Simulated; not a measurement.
CdTe, alloy series

Base system: CdTe in the zinc blende structure (space group F-43m, No. 216).

```xyz
2
Lattice="0.0000 3.3090 3.3090 3.3090 0.0000 3.3090 3.3090 3.3090 0.0000" Properties=species:S:1:pos:R:3 pbc="T T T"
Te     4.9635     4.9635     4.9635
Cd     0.0000     0.0000     0.0000
```

The other end (x = 1) is ZnTe in the zinc blende structure (space group F-43m, No. 216): 29.49 Å³/atom, gap 1.08 eV.

Zn replaces a fraction x of Cd; each row is one arrangement (x, atoms in the cell, starting space group or random), fully relaxed.

Method: PBE, without spin-orbit coupling.

Candidates:
(a) x(Zn) = 0.75, 8 atoms, P-43m
(b) x(Zn) = 0.25, 8 atoms, Cm
(c) x(Zn) = 0.333, 6 atoms, P3m1
(d) x(Zn) = 0.25, 8 atoms, I-42m

Base values:

The band gap comes out as 0.59 eV.

Order them by band gap, lowest first.

(c) x(Zn) = 0.333, 6 atoms, P3m1 (0.58 eV), (b) x(Zn) = 0.25, 8 atoms, Cm (0.62 eV), (d) x(Zn) = 0.25, 8 atoms, I-42m (0.67 eV), (a) x(Zn) = 0.75, 8 atoms, P-43m (0.88 eV)

Each cell is one ordered arrangement of few atoms, which overstates ordering effects compared with a random alloy. With Te present, leaving out spin-orbit coupling can change the band edges. Stability against distortions was not tested.
